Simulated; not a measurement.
Start of a relaxation of (Al,In)As alloy cell AlIn7As8 (zinc blende start), prepared with a machine-learned potential:

```yaml
crystal:
  lattice:
    - [0.00000, 6.13239, 6.13239]
    - [6.13239, 0.00000, 6.13239]
    - [6.13239, 6.13239, 0.00000]
  atoms:
    - { symbol: In, position: [0.99729, 0.99729, 0.00271] }
    - { symbol: In, position: [0.00000, 0.00000, 0.50000] }
    - { symbol: In, position: [0.99729, 0.50271, 0.00271] }
    - { symbol: In, position: [0.99729, 0.50271, 0.49729] }
    - { symbol: In, position: [0.50271, 0.99729, 0.00271] }
    - { symbol: In, position: [0.50271, 0.99729, 0.49729] }
    - { symbol: Al, position: [0.50000, 0.50000, 0.00000] }
    - { symbol: In, position: [0.50271, 0.50271, 0.49729] }
    - { symbol: As, position: [0.12520, 0.12520, 0.12440] }
    - { symbol: As, position: [0.12520, 0.12520, 0.62520] }
    - { symbol: As, position: [0.14543, 0.61819, 0.11819] }
    - { symbol: As, position: [0.12520, 0.62440, 0.62520] }
    - { symbol: As, position: [0.61819, 0.14543, 0.11819] }
    - { symbol: As, position: [0.62440, 0.12520, 0.62520] }
    - { symbol: As, position: [0.61819, 0.61819, 0.11819] }
    - { symbol: As, position: [0.61819, 0.61819, 0.64543] }
```

Level of theory: PBE (plane waves to 420 eV, PAW). Spin–orbit coupling is left out. Its k-point mesh 4×4×4, Fermi–Dirac width 0.01 eV.

Held fixed: nothing of the cell; free forces relaxed under 0.03 eV/Å.

Q: What does it relax into, and how much energy is released?

A: The energy falls by 0.033 eV, and the end has space group F-43m, which the start had and the run cannot lower.

```yaml
crystal:
  lattice:
    - [0.00000, 6.12713, 6.12713]
    - [6.12713, 0.00000, 6.12713]
    - [6.12713, 6.12713, 0.00000]
  atoms:
    - { symbol: In, position: [0.99948, 0.99948, 0.00052] }
    - { symbol: In, position: [0.00000, 0.00000, 0.50000] }
    - { symbol: In, position: [0.99948, 0.50052, 0.00052] }
    - { symbol: In, position: [0.99948, 0.50052, 0.49948] }
    - { symbol: In, position: [0.50052, 0.99948, 0.00052] }
    - { symbol: In, position: [0.50052, 0.99948, 0.49948] }
    - { symbol: Al, position: [0.50000, 0.50000, 0.00000] }
    - { symbol: In, position: [0.50052, 0.50052, 0.49948] }
    - { symbol: As, position: [0.12495, 0.12495, 0.12516] }
    - { symbol: As, position: [0.12495, 0.12495, 0.62495] }
    - { symbol: As, position: [0.14154, 0.61949, 0.11949] }
    - { symbol: As, position: [0.12495, 0.62516, 0.62495] }
    - { symbol: As, position: [0.61949, 0.14154, 0.11949] }
    - { symbol: As, position: [0.62516, 0.12495, 0.62495] }
    - { symbol: As, position: [0.61949, 0.61949, 0.11949] }
    - { symbol: As, position: [0.61949, 0.61949, 0.64154] }
```
